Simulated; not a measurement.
**PbSe (rock salt type) under epitaxial strain on (001)**

In-plane vectors held, the normal and the atoms relaxed at PBE; strains carry about 0.1 % of mesh error. Materials are held in the type named, stable or not.

Levels used, each named beside its values: PBE (plane waves to 420 eV, PAW); HSE06 (plane waves to 420 eV, PAW); HSE06 with spin-orbit coupling (plane waves to 420 eV, PAW). Geometries and values that name no level are of the first. Values not marked SOC have no spin–orbit coupling. HSE06 ran on meshes of its own (5×5×3, 4×4×3, 4×4×4); its edges and gaps are taken over the mesh and over extra points off it, mostly where PBE has its edges.

| in-plane lattice of | strain a1 (%) | strain a2 (%) | strain along the normal (%) | PBE gap (eV) | HSE06 gap (eV) | HSE06+SOC gap (eV) |
|---|---|---|---|---|---|---|
| PbS -3 % | -6.24 | -6.24 | +1.47 | 0.00 | – | – |
| PbS | -3.34 | -3.34 | +0.74 | 0.19 | 0.57 | 0.01 |
| SnSe | -2.45 | -2.45 | +0.54 | 0.27 | 0.66 | 0.10 |
| PbS +1 % | -2.38 | -2.38 | +0.52 | 0.28 | 0.66 | 0.11 |
| PbSe -2 % | -1.98 | -1.98 | +0.43 | 0.31 | 0.70 | 0.14 |
| PbS +3 % | -0.44 | -0.44 | +0.06 | 0.41 | 0.82 | 0.26 |
| PbTe -3 % | +2.49 | +2.49 | -0.60 | 0.53 | 0.96 | 0.40 |
| KCl | +2.62 | +2.62 | -0.64 | 0.53 | 0.97 | – |
| CaTe | +2.81 | +2.81 | -0.68 | 0.53 | – | – |
| PbSe +3 % | +3.02 | +3.02 | -0.73 | 0.54 | 0.98 | 0.41 |
| SnTe | +3.10 | +3.10 | -0.75 | 0.54 | 0.98 | 0.41 |
| BaS | +3.40 | +3.40 | -0.81 | 0.55 | 0.99 | – |
| PbTe -2 % | +3.55 | +3.55 | -0.85 | 0.55 | 0.99 | 0.43 |
| PbTe | +5.66 | +5.66 | -1.33 | 0.57 | 1.04 | 0.45 |
